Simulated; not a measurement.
Surface dipole of N on the unreconstructed (0001) surface of hcp Co, ferromagnetic against coverage, at the site 'hollow Co-Co-Co over Co at depth 2.0 Å', the lowest in the largest cell among the sites where it stayed whole and in place in three cells or more (slabs this thin don't tell apart sites within some 0.05 eV). Each cell holds one N; the change of the work function counts from the clean slab in the same cell, the adsorption energy from ½ N2(g) (no zero-point or thermal terms).

Calculation: PBE (plane waves to 420 eV, PAW).

Slabs of 4 planes (6.0 Å), the lower half held, dipole-corrected, Fermi-Dirac smearing 0.1 eV, no spin-orbit coupling.

```json
[
 {"area an adsorbate A (Å²)": "48.4", "k-mesh": "5x5", "Δφ (eV)": "0.15", "E_ads (eV)": "-0.36", "height (Å)": "0.99", "moment of the cell (μB)": "58.58"},
 {"area an adsorbate A (Å²)": "21.5", "k-mesh": "7x7", "Δφ (eV)": "0.47", "E_ads (eV)": "-0.38", "height (Å)": "0.98", "moment of the cell (μB)": "24.77"},
 {"area an adsorbate A (Å²)": "10.8", "k-mesh": "7x14", "Δφ (eV)": "1.15", "E_ads (eV)": "0.10", "height (Å)": "1.00", "moment of the cell (μB)": "11.50"},
 {"area an adsorbate A (Å²)": "5.4", "k-mesh": "14x14", "Δφ (eV)": "2.04", "E_ads (eV)": "0.92", "height (Å)": "1.05", "moment of the cell (μB)": "5.43"}
]
```

Work out the dipole that each adsorbate adds along the outward normal, from the Helmholtz relation, and say how it changes with coverage.

A sheet of dipoles p at n = 1/A per area shifts the vacuum level, Δφ = −e n p/ε₀, so p = −ε₀ A Δφ/e with ε₀ = 0.005526 e/(V·Å) and 1 e·Å = 4.803 D. A = 48.4 Å²: p = -0.040 e·Å = -0.19 D. A = 21.5 Å²: p = -0.056 e·Å = -0.27 D. A = 10.8 Å²: p = -0.069 e·Å = -0.33 D. A = 5.4 Å²: p = -0.061 e·Å = -0.29 D. The dipole points into the surface at the lowest coverage (positive end inward, raising the work function) and reaches 152 % of that size in the densest layer.

Topping's model of dipoles that weaken each other is not fitted: it wants three cells n × n with a clear dipole that keeps its sign and shrinks with coverage.

Binding. From the thinnest to the densest layer E_ads moves by 1.28 eV: binding is weaker in the densest layer, and the rows between don't fall in order. The slabs are thin and the meshes differ from cell to cell, which leaves some hundredths of an eV open.
